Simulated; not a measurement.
Pb: response to strain

The reference is Pb in the fcc (Cu type) structure (space group Fm-3m, No. 225; a = 5.040 Å; relaxed with 0.1 eV smearing). Axes: x, y, z lie along the cube axes.

Strains are applied to the cell and any free atomic positions relax.

Calculations: Kohn–Sham DFT with the PBE functional, run with PAW and 420 eV plane waves, no SOC.

Notes on the quantities. pressure: mean of the normal stresses, compression positive; energy relative to the base: free energy F.

```tsv
variant	shortest interatomic distance	pressure	energy relative to the base
base	356.4 pm	0.0 GPa	0 meV/atom
uniaxial strain ε_zz = −3.00 %	351.1 pm	1.3 GPa	+4.5 meV/atom
uniaxial strain ε_zz = −2.50 %	352.0 pm	1.1 GPa	+3.1 meV/atom
uniaxial strain ε_zz = −2.00 %	352.8 pm	0.8 GPa	+2.0 meV/atom
uniaxial strain ε_zz = −1.50 %	353.7 pm	0.6 GPa	+1.1 meV/atom
uniaxial strain ε_zz = −1.00 %	[?]	[?]	+0.5 meV/atom
uniaxial strain ε_zz = +0.50 %	356.4 pm	-0.2 GPa	+0.1 meV/atom
uniaxial strain ε_zz = +1.00 %	356.4 pm	-0.4 GPa	+0.5 meV/atom
uniaxial strain ε_zz = +1.50 %	356.4 pm	-0.6 GPa	+1.0 meV/atom
uniaxial strain ε_zz = +3.00 %	356.4 pm	-1.1 GPa	+4.0 meV/atom
```

Q: Complete the table.

A: 
- uniaxial strain ε_zz = −1.00 %, shortest interatomic distance: 354.6 pm
- uniaxial strain ε_zz = −1.00 %, pressure: 0.4 GPa

Stability against distortions was not tested.
